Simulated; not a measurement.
The reference is InSe in the beta-GaS type structure (space group P6_3/mmc, No. 194; a = 3.953 Å, c = 16.309 Å; layered, stacked along the Cartesian z axis).

The values are results of PBEsol-D3(BJ)/PAW, no SOC, not measurements.

Before the change:

| Item | Result |
|---|---|
| Lattice parameter a | 3.953 Å |
| c/a ratio | 4.126 |

Now apply this change: full substitution Se → As; the structure is relaxed again.

Task: Predict the new lattice parameter a and c/a ratio.

Result: The lattice parameter a drops by 0.5285 Å to 3.424 Å; the c/a ratio rises by 1.187, from 4.126 to 5.313.

Whether these cells are dynamically stable was not tested. As relaxed here, InAs is a hypothetical phase, not in the database extracts checked. The final runs are not spin-polarised. InAs kept the space group on relaxing but left the parent's bonding pattern: each As now has three As neighbours at 2.51 Å, whereas each Se in InSe has three In neighbours at 2.62 Å. The large changes in a and c/a go with this rebonding and are not a plain size effect of the substitution.
